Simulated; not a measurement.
```
CELL_PARAMETERS angstrom
      5.61893     0.00000     0.00000
      0.00000     5.61893     0.00000
      0.00000     0.00000    11.10829
ATOMIC_POSITIONS crystal
  Zn 0.00000 0.00000 0.00000
  Zn 0.50000 0.50000 0.50000
  Zn 0.00000 0.50000 0.23479
  Zn 0.50000 0.00000 0.76521
  Ge 0.00000 0.00000 0.50000
  Ge 0.50000 0.50000 0.00000
  Ge 0.50000 0.00000 0.24272
  Ge 0.00000 0.50000 0.75728
  As 0.25386 0.24725 0.63019
  P  0.74279 0.75212 0.11986
  P  0.75212 0.25721 0.88014
  As 0.24725 0.74614 0.36981
  P  0.25721 0.24788 0.11986
  As 0.74614 0.75275 0.63019
  As 0.75275 0.25386 0.36981
  P  0.24788 0.74279 0.88014
```

Computed with PBE (plane waves to 420 eV, PAW). Scalar-relativistic, without spin–orbit coupling; PBE gaps are too small against experiment. Its k-point mesh 4×4×2, Fermi–Dirac width 0.01 eV.

Give the composition and order of this alloy cell, and its volume, bond lengths and gap.

A 16-atom cell of ZnGe(P,As)2 started in the chalcopyrite structure, site fractions P 0.500, As 0.500, short-range order +0.33 among the nearest mixed sites of the first mixed sublattice (0 is random, a negative value favours unlike neighbours), space group P-4 at the end, an ordered arrangement that its symmetry holds.
- volume per atom: 21.92 Å³
- P–Zn bonds (within 1.22 times the sum of covalent radii): 2.401 Å on average, from 2.393 to 2.409 (8)
- As–Zn bonds (within 1.22 times the sum of covalent radii): 2.461 Å on average, from 2.454 to 2.468 (8)
- As–Ge bonds (within 1.22 times the sum of covalent radii): 2.460 Å on average, from 2.459 to 2.461 (8)
- Ge–P bonds (within 1.22 times the sum of covalent radii): 2.377 Å on average, from 2.375 to 2.380 (8)
- PBE gap over the mesh and listed points off it: 0.56 eV
